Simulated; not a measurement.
Terminations of the (0001) surface of hcp Co, ferromagnetic, measured from the surface 'a pseudomorphic layer of Ag in the other hollow'. Atoms come from or go to: Ag: fcc Ag, Bi: rhombohedral Bi, Cl: ½ Cl2(g), Co: hcp Co, ferromagnetic, Cr: bcc Cr, antiferromagnetic, Cu: fcc Cu, Ga: alpha gallium, Ge: germanium, Pd: fcc Pd, Re: hcp Re, Ru: hcp Ru, S: ⅛ S8(g), Zn: hcp Zn. ΔE is the energy of forming the row's surface from that one (negative: more stable at these reservoirs); the vacuum level's shift is aligned on the shared bottom. No zero-point or thermal terms. These are constructed structures in small cells; real faces may alloy, dewet or reconstruct in larger ones, and not all known structures of the face are among them. Slabs of about 10 Å, Fermi-Dirac smearing of 0.1 eV. Bottom of the slabs: a bare face, its two planes held. Relaxed from the named starts with such symmetry as they have, on meshes of like density; energies extrapolated to zero smearing; spin only where a row says so; no spin-orbit coupling, no U. Brackets mark spin-polarised runs, whose order is one that fits the cell. Where a second, spin-polarised start was run, the lower counts. A dash marks a value that is undefined for that row (no clear gap, or no work function of a gapped slab) or was not read reliably on its mesh.

Computed with PBE (plane waves to 420 eV, PAW).

| surface | atoms added per 1x1 | ΔE per 1x1 (eV) | shift of the vacuum level (eV) | work function (eV) |
|---|---|---|---|---|
| (√3x√3)R30° layer of Cl, one a cell, on the site that continues the host's stacking [spin, 30.0 μB a cell] | -1 Ag, +0.333 Cl | ? | 0.31 | 5.09 |
| a layer of Cr in place of the second plane [spin, 5.5 μB a cell; Cr started against the host, but the Cr plane and the Co plane above it ended with almost no moment, -0.1 μB an atom] | -1 Ag, -1 Co, +1 Cr | -0.31 | -0.13 | 4.65 |
| (√3x√3)R30° surface alloy, Zn on one Co site of the top plane [spin, 27.7 μB a cell] | -1 Ag, -0.333 Co, +0.333 Zn | -0.78 | 0.00 | 4.78 |
| a pseudomorphic layer of Ge in the other hollow [spin, 9.5 μB a cell] | -1 Ag, +1 Ge | ? | -0.75 | 4.04 |
| (√3x√3)R30° layer of S, one a cell, on the site that continues the host's stacking [spin, 29.0 μB a cell] | -1 Ag, +0.333 S | ? | 0.58 | 5.36 |
| a layer of Re in place of the third plane [spin, 7.5 μB a cell] | -1 Ag, -1 Co, +1 Re | 0.33 | 0.15 | 4.94 |
| a pseudomorphic layer of Cu in the other hollow [spin, 9.9 μB a cell] | -1 Ag, +1 Cu | -0.71 | 0.12 | 4.90 |
| a layer of Ru in place of the third plane [spin, 7.7 μB a cell] | -1 Ag, -1 Co, +1 Ru | 0.09 | 0.16 | 4.94 |
| (√3x√3)R30° surface alloy, Ga on one Co site of the top plane [spin, 27.4 μB a cell] | -1 Ag, -0.333 Co, +0.333 Ga | ? | -0.07 | 4.70 |
| (√3x√3)R30° surface alloy, Pd on one Co site of the top plane [spin, 28.7 μB a cell] | -1 Ag, -0.333 Co, +0.333 Pd | -0.65 | 0.18 | 4.96 |
| a layer of Pd in place of the third plane [spin, 8.8 μB a cell] | -1 Ag, -1 Co, +1 Pd | -0.04 | 0.23 | 5.01 |
| p(2x2) layer of Bi, one a cell, on the site that continues the host's stacking [spin, 38.3 μB a cell] | -1 Ag, +0.25 Bi | -0.81 | -0.76 | 4.01 |

### Question
Some entries are withheld; supply them.

### Answer

- (√3x√3)R30° layer of Cl, one a cell, on the site that continues the host's stacking [spin, 30.0 μB a cell], ΔE per 1x1 (eV): -1.30
- a pseudomorphic layer of Ge in the other hollow [spin, 9.5 μB a cell], ΔE per 1x1 (eV): -0.35
- (√3x√3)R30° layer of S, one a cell, on the site that continues the host's stacking [spin, 29.0 μB a cell], ΔE per 1x1 (eV): -1.20
- (√3x√3)R30° surface alloy, Ga on one Co site of the top plane [spin, 27.4 μB a cell], ΔE per 1x1 (eV): -1.00
